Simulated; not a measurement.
Start of a relaxation of (Ga,In)As alloy cell Ga5In3As8 (zinc blende start), prepared with a machine-learned potential:

```xyz
16
Lattice="-0.0022 5.9255 5.9254 5.9268 -0.0035 5.9266 5.9262 5.9262 -0.0029" Properties=species:S:1:pos:R:3 pbc="T T T"
In    -0.0299     0.0336    -0.0034
Ga     2.9356     2.9802    -0.0301
Ga     2.9546    -0.0348     2.9810
Ga     5.9501     2.9718     2.9782
In    -0.0148     2.9764     2.9411
In     2.9723     5.9492     2.9245
Ga     2.9791     2.9158     5.9383
Ga     5.9275     5.9048     5.9272
As     1.6253     1.4831     1.4913
As     4.4487     4.2983     1.4707
As     4.3774     1.5396     4.3580
As     7.3968     4.4346     4.4453
As     1.5651     4.3806     4.5277
As     4.4505     7.4141     4.5787
As     4.3670     4.4981     7.3360
As     7.3309     7.4620     7.3383
```

Calculation: PBE (plane waves to 420 eV, PAW). Scalar-relativistic, without spin–orbit coupling. Its k-point mesh 4×4×4, Fermi–Dirac width 0.01 eV.

Held fixed: nothing of the cell; free forces relaxed under 0.03 eV/Å.

**Question.** What does it relax into, and how much energy is released?

**Answer.** The energy falls by 0.068 eV, and the end has space group Cm.

```xyz
16
Lattice="0.0001 5.9139 5.9135 5.9235 -0.0101 5.9237 5.9130 5.9136 0.0004" Properties=species:S:1:pos:R:3 pbc="T T T"
In    -0.0103     0.0074    -0.0020
Ga     2.9596     2.9485     0.0016
Ga     2.9614    -0.0061     2.9577
Ga     5.9154     2.9492     2.9579
In    -0.0089     2.9576     2.9454
In     2.9557     5.9201     2.9446
Ga     2.9582     2.9514     5.9139
Ga     5.9153     5.9088     5.9159
As     1.5950     1.4734     1.4801
As     4.4365     4.3140     1.4783
As     4.3844     1.5253     4.3847
As     7.3992     4.4239     4.4421
As     1.5396     4.3729     4.4953
As     4.4375     7.3876     4.5493
As     4.3843     4.4810     7.3393
As     7.3423     7.4389     7.3404
```
